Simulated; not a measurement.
## The (111) surface of ScAl3 in its 1x1 cell (cut with top plane 3 Al + Sc, bottom plane 3 Al + Sc), outermost plane spacing 2.37 Å in the ideal cut

Calculation: r2SCAN, at the PBE geometry (plane waves to 500 eV, PAW).

Slab: 24 atoms, Al18Sc6, 11.9 Å thick at the start; k 8x8x1, smearing 0.1 eV, dipole-corrected; single point; on the structure that PBE left under its start's symmetry; no spin, no spin-orbit, no U.

| Quantity | Result |
|---|---|
| surface energy (mean of both faces) | 1.35 J/m^2 |
| work function of the top face | 4.37 eV |
| cost | roughly 2.3 core-minutes |
